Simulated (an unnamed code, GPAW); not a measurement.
A GPAW input for a self-consistent single point of Bi₂TeSe₂ (R3m, 5 atoms in the cell) (DFT LDA (Perdew-Wang 92), plane waves, GPAW PAW datasets LDA (gpaw-data 1.0.1)):

```python
from ase import Atoms
from ase.units import GPa
from gpaw import GPAW, PW, FermiDirac

atoms = Atoms(['Bi', 'Bi', 'Te', 'Se', 'Se'],
              cell=[[2.121810, 1.225028, 10.246487],
                    [-2.121810, 1.225028, 10.246487],
                    [0.000000, -2.450055, 10.246487]],
              positions=[[0.000000, 0.000001, 18.643883],
                         [-0.000000, 0.000000, 12.197203],
                         [-0.000000, 0.000000, 6.607755],
                         [0.000000, 0.000000, 0.074697],
                         [-0.000000, 0.000001, 23.955785]],
              pbc=True)

calc = GPAW(mode=PW(600),
            xc='LDA',
            kpts={'size': (4, 4, 4), 'gamma': True},
            occupations=FermiDirac(0.05),
            nbands=-8,
            convergence={'forces': 0.001, 'bands': -6},
            symmetry={'symmorphic': False, 'tolerance': 0.0005},
            maxiter=120,
            txt='-')

atoms.calc = calc

energy = atoms.get_potential_energy()
print('Energy (eV):', round(energy, 6))
forces = atoms.get_forces()
print('Forces (eV/Ang):')
print(forces.round(5))
stress = atoms.get_stress()
print('Stress (GPa, Voigt):', (stress / GPa).round(4))
```

Task: Translate this input to the unnamed code.

Result: This is the input that was run; spellings and numerical settings could be chosen otherwise.

Unnamed-code input:
```yaml
# Bi2TeSe2
crystal:
  lattice:
    - [2.121810, 1.225028, 10.246487]
    - [-2.121810, 1.225028, 10.246487]
    - [0.000000, -2.450055, 10.246487]
  atoms:
    - { symbol: Bi, position: [0.606513, 0.606513, 0.606513] }
    - { symbol: Bi, position: [0.396793, 0.396793, 0.396793] }
    - { symbol: Te, position: [0.214960, 0.214960, 0.214960] }
    - { symbol: Se, position: [0.002430, 0.002430, 0.002430] }
    - { symbol: Se, position: [0.779317, 0.779317, 0.779317] }
kpoints:
  mp_grid:
    grid: [4, 4, 4]
hamiltonian:
  xc: lda
  pseudopotentials:
    paw: { folder: ./paw }
    kind: paw
scf:
  occupations:
    method: fermi_dirac
    width: 0.05
output:
  forces: true
  eigenvalues: true
  stress: true
```

Basis, cutoffs, solver keys and any potentials are the target program's own. This input uses DFT, LDA (PW92), plane waves, PAW files made with PBE. LDA parametrisations can differ slightly between programs.

The starting cell comes from a database of computed structures (which also holds hypothetical and non-ambient phases and stackings), without a prior relaxation at this level.
